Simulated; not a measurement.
Cells marked so need not be the phases stable at ambient conditions, and some may be hypothetical.

By PBEsol, each system below comes out a metal.

Ballistic conductance counts the channels of both spins, as a mean over 0.1 eV about the Fermi level; spin-orbit coupling is left out.

A. CuAu₃ (Pm-3m, Cu3Au type, not sure to be the ambient phase, 4 atoms a cell, 16.2 Å³ an atom, -5 GPa at this level), current normal to (001)
B. TaN (P6/mmm, not sure to be the ambient phase, 6 atoms a cell, 11.4 Å³ an atom, -2 GPa at this level), current normal to (100)
C. TaCo$_{3}$ (Pm-3m, Cu3Au type, not sure to be the ambient phase, 4 atoms a cell, 11.9 Å³ an atom, -7 GPa at this level), current normal to (001), started ferromagnetic but converged to a non-magnetic state
D. TiPt (Pm-3m, CsCl type, not sure to be the ambient phase, 2 atoms a cell, 16.1 Å³ an atom, -7 GPa at this level), current normal to (001)

Rank these by ballistic conductance per area (highest first), as the program with PBEsol gives it.

D (1.3 × 10¹⁵ S/m²), C (0.79 × 10¹⁵ S/m²), A (0.67 × 10¹⁵ S/m²), B (0.24 × 10¹⁵ S/m²)
